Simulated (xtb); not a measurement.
xtb 6.7.1, GFN2-xTB: Sn(F)3(NHtBu) (CC(C)(C)[NH][Sn]([F])([F])[F]), 19 atoms. The geometry is a generated start, not checked to be a minimum at this level.

| Item | Result |
|---|---|
| method | GFN2-xTB |
| --acc | 1 (default) |
| --etemp (K) | 300 (default) |
| detailed input (--input) | none: ANC optimiser, Lindh (1995) Hessian, microcycle=20, maxdispl=1.0, hlow=0.01 (default) |
| basis functions | 52 |
| valence electrons | 56 |

```xyz
19

C     -0.3399    -0.4492    -1.4486
C     -0.5800     0.0137    -0.0177
C     -1.9260    -0.5478     0.4872
C     -0.5904     1.5386     0.0735
N      0.3881    -0.6033     0.8569
Sn     2.4451    -0.4331     0.4618
F      3.0863    -2.0009    -0.5686
F      3.1851     1.1545    -0.5589
F      3.3781    -0.4848     2.2304
H     -1.1783    -0.1824    -2.0863
H      0.5618     0.0186    -1.8476
H     -0.2072    -1.5286    -1.4664
H     -2.0861    -0.2918     1.5317
H     -1.9392    -1.6289     0.3856
H     -2.7317    -0.1213    -0.1047
H      0.3772     1.9369    -0.2370
H     -1.3553     1.9541    -0.5776
H     -0.7906     1.8628     1.0933
H      0.3032    -0.2071     1.7928
```

The structure is relaxed from this start with --opt LEVEL for the levels crude, sloppy, loose, lax, normal, tight, vtight, extreme, once each. Up to the end of the extreme run atoms move by at most 0.065 Å along an axis.

Q: What is the loosest level that ends within 1 meV of the extreme run, and how many cycles does it take?

A: normal: 6 cycles against 16, ending 0.11 meV above.

| level | cycles | energy above the extreme run (meV) | gradient norm (eV/Å) |
|---|---|---|---|
| crude | 1 | 1.8 | 0.065 |
| sloppy | 1 | 1.8 | 0.065 |
| loose | 1 | 1.8 | 0.065 |
| lax | 1 | 1.8 | 0.065 |
| normal | 6 | 0.11 | 0.017 |
| tight | 9 | 0.024 | 0.0071 |
| vtight | 16 | under 0.01 | 0.0011 |
| extreme | 16 | — | 0.0011 |
